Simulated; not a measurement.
## 1T (CdI2-type) CoBr2

Level of theory: PBE (PAW).

Numerical settings: plane-wave cutoff 500 eV, spin-polarised with parallel moments, scalar-relativistic PAW data made under PBE.

Cell (relaxed at this level):

```cif
data_Br2Co
_chemical_formula_sum 'Co1 Br2'
_space_group_name_H-M_alt 'P 1'
_space_group_IT_number 1
_cell_length_a 3.74966
_cell_length_b 3.74966
_cell_length_c 7.08740
_cell_angle_alpha 90.000
_cell_angle_beta 90.000
_cell_angle_gamma 120.000
loop_
_space_group_symop_operation_xyz
  'x, y, z'
loop_
_atom_site_label
_atom_site_type_symbol
_atom_site_fract_x
_atom_site_fract_y
_atom_site_fract_z
_atom_site_occupancy
Co1 Co 0.00000 0.00000 0.00000 1
Br1 Br 0.33333 0.66667 0.20084 1
Br2 Br 0.66667 0.33333 0.79916 1
```

For 1T (CdI2-type) CoBr2, the volume per atom is 28.77 Å³/atom. The lattice parameter a is 3.750 Å and the lattice parameter c is 7.087 Å.

Note: the magnetic order was assumed, not searched for or taken from measurement; the cell comes from a level without a dispersion term, which matters for the spacing of layers, chains or molecules; the volume lies 20 % above that of the published cell; the cell has widely spaced layers and the level no dispersion term, so their spacing and the moduli can rest on weak binding.

The computed numbers hold no vibrational or temperature effects.

It cost very roughly 10 core-minutes of CPU time.
